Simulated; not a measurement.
Start of a relaxation of rutile IrO2 (0 0 1) on zinc-blende CdTe (0 0 1) (film strained to the substrate, started from cuts of the bulks and a machine-learned relaxation; slabs Cd4Te4 and Ir6O12, which can lie off the formulas), prepared with a machine-learned potential:

```
CELL_PARAMETERS angstrom
      4.68105     0.00000    -0.00061
      0.00000     4.68105     0.11749
      1.95635    -1.32070    23.49015
ATOMIC_POSITIONS crystal
  Cd 0.87224 0.14902 0.25576
  Cd 0.41057 0.69469 0.11350
  Cd 0.60888 0.09721 0.53463
  Cd 0.29455 0.64400 0.39892
  Te 0.87221 0.63988 0.18755
  Te 0.32099 0.18303 0.05166
  Te 0.75714 0.59635 0.47169
  Te 0.33873 0.13288 0.32953
  Ir 0.32759 0.05254 0.68415
  Ir 0.86162 0.55339 0.62616
  O  0.62554 0.75010 0.68992
  O  0.15311 0.84551 0.62169
  O  0.56582 0.25402 0.62290
  O  0.02533 0.35699 0.68994
  Ir 0.27196 0.07206 0.81794
  Ir 0.79779 0.56226 0.75452
  O  0.57468 0.76328 0.81997
  O  0.10427 0.87068 0.75186
  O  0.49479 0.25442 0.75243
  O  0.96687 0.38034 0.81987
  Ir 0.21797 0.09185 0.94737
  Ir 0.74237 0.58224 0.88842
  O  0.50596 0.79336 0.94748
  O  0.04382 0.88765 0.88208
  O  0.44543 0.27538 0.88246
  O  0.92884 0.38780 0.94783
```

All values below come from PBE (plane waves to 420 eV, PAW). Spin–orbit coupling is left out; the runs are not spin-polarised. Its k-point mesh 7×7×1, Fermi–Dirac width 0.05 eV.

Held fixed: cell quantities a, b, gamma; free forces relaxed under 0.04 eV/Å.

What does it relax into, and how much energy is released?

The energy falls by 1.367 eV, and the end has space group P1.

```
CELL_PARAMETERS angstrom
      4.67916     0.00603    -0.13268
      0.00274     4.67228     0.30949
      1.29093    -0.31948    22.13021
ATOMIC_POSITIONS crystal
  Cd 0.96245 0.11102 0.27078
  Cd 0.56665 0.68310 0.11761
  Cd 0.42351 0.00060 0.53246
  Cd 0.49148 0.59143 0.42212
  Te 0.02361 0.63138 0.19824
  Te 0.36318 0.18623 0.06021
  Te 0.96286 0.45128 0.50075
  Te 0.45838 0.10418 0.34826
  Ir 0.25345 0.12076 0.67347
  Ir 0.75979 0.64221 0.60401
  O  0.56008 0.81203 0.67684
  O  0.06300 0.93044 0.60673
  O  0.46852 0.33849 0.60631
  O  0.95774 0.41692 0.67754
  Ir 0.23791 0.07853 0.81379
  Ir 0.74910 0.59632 0.74640
  O  0.54307 0.77290 0.81620
  O  0.05229 0.90295 0.74456
  O  0.44506 0.29252 0.74480
  O  0.93486 0.38517 0.81633
  Ir 0.22911 0.05472 0.95291
  Ir 0.73026 0.56196 0.88900
  O  0.50438 0.74964 0.95249
  O  0.03100 0.86662 0.88277
  O  0.43029 0.25666 0.88349
  O  0.92706 0.33287 0.95213
```
